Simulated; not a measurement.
**Effect of isotropic strain +3.99 % on Mg2Si**

The parent structure is Mg2Si (space group Fm-3m, No. 225; a = 6.340 Å).

Modification: the cell is scaled by 1.0399 in all directions, atoms relaxed at fixed cell.

The values are results of Kohn–Sham DFT with the r2SCAN functional, run with PAW and 500 eV plane waves, no spin-orbit coupling, earlier PAW set, not measurements. k-mesh 9×9×9 (Γ-centred); smearing 0.05 eV (Fermi–Dirac).

```json
[
 {"quantity": "volume per atom", "base": "21.23 Å³", "changed": "23.88 Å³", "shift": "+2.644 Å³"},
 {"quantity": "space group", "base": "Fm-3m (No. 225)", "changed": "Fm-3m (No. 225)", "shift": "–"},
 {"quantity": "energy relative to the base (free energy F)", "base": "0 meV/atom", "changed": "+49 meV/atom", "shift": "+49 meV/atom"},
 {"quantity": "pressure", "base": "0.00 GPa", "changed": "-5.39 GPa", "shift": "-5.398 GPa"},
 {"quantity": "band gap", "base": "0.45 eV", "changed": "0.56 eV", "shift": "+0.11 eV"},
 {"quantity": "gap character", "base": "indirect, Γ → X", "changed": "indirect, Γ → X", "shift": "–"},
 {"quantity": "smallest direct gap", "base": "2.49 eV", "changed": "1.77 eV", "shift": "-0.72 eV"},
 {"quantity": "hole mass (degenerate bands, along [100])", "base": "0.17, 0.34, 0.34 mₑ (at Γ)", "changed": "0.13, 0.34, 0.34 mₑ (at Γ)", "shift": "–"},
 {"quantity": "valley order (the lowest conduction-band minima on the path, energy above the VBM, named in the base's zone)", "base": "X along ⟨100⟩ 0.45 eV; L along ⟨111⟩ 1.76 eV", "changed": "X along ⟨100⟩ 0.56 eV; L along ⟨111⟩ 1.29 eV; Γ 1.77 eV", "shift": "–"}
]
```

Effective masses come from finite differences of ±0.01 Å⁻¹. Stability against distortions was not tested.
